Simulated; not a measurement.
A 54-atom cell of S on the W site in bcc W, charge 0, off equilibrium (a step of a relaxation). Method: PBE, PAW (plane waves to 420 eV). 4×4×4 shifted k-points, no spin polarisation. The relaxation began from host sites. No random moves were made, so the site's symmetry is held.

```
54
Lattice="9.553 0.000 0.000 0.000 9.553 0.000 0.000 0.000 9.553" Properties=species:S:1:pos:R:3 pbc="T T T"
S      0.000     0.000     0.000
W      1.592     1.592     1.592
W      0.000     0.000     3.184
W      1.592     1.592     4.776
W      0.000     0.000     6.369
W      1.592     1.592     7.961
W      0.000     3.184     0.000
W      1.592     4.776     1.592
W      0.000     3.184     3.184
W      1.592     4.776     4.776
W      0.000     3.184     6.369
W      1.592     4.776     7.961
W      0.000     6.369     0.000
W      1.592     7.961     1.592
W      0.000     6.369     3.184
W      1.592     7.961     4.776
W      0.000     6.369     6.369
W      1.592     7.961     7.961
W      3.184     0.000     0.000
W      4.776     1.592     1.592
W      3.184     0.000     3.184
W      4.776     1.592     4.776
W      3.184     0.000     6.369
W      4.776     1.592     7.961
W      3.184     3.184     0.000
W      4.776     4.776     1.592
W      3.184     3.184     3.184
W      4.776     4.776     4.776
W      3.184     3.184     6.369
W      4.776     4.776     7.961
W      3.184     6.369     0.000
W      4.776     7.961     1.592
W      3.184     6.369     3.184
W      4.776     7.961     4.776
W      3.184     6.369     6.369
W      4.776     7.961     7.961
W      6.369     0.000     0.000
W      7.961     1.592     1.592
W      6.369     0.000     3.184
W      7.961     1.592     4.776
W      6.369     0.000     6.369
W      7.961     1.592     7.961
W      6.369     3.184     0.000
W      7.961     4.776     1.592
W      6.369     3.184     3.184
W      7.961     4.776     4.776
W      6.369     3.184     6.369
W      7.961     4.776     7.961
W      6.369     6.369     0.000
W      7.961     7.961     1.592
W      6.369     6.369     3.184
W      7.961     7.961     4.776
W      6.369     6.369     6.369
W      7.961     7.961     7.961
```

Which atoms (counted from 1) feel the largest forces, and how much energy is released by the end of this relaxation?


```csv
atom,Fx,Fy,Fz,size (eV/Å)
W3,0.00,0.00,0.61,0.61
W5,0.00,0.00,-0.61,0.61
W7,0.00,0.61,0.00,0.61
W13,0.00,-0.61,0.00,0.61
W19,0.61,0.00,0.00,0.61
W37,-0.61,0.00,0.00,0.61
```
Relaxation lowers the energy by 0.099 eV.
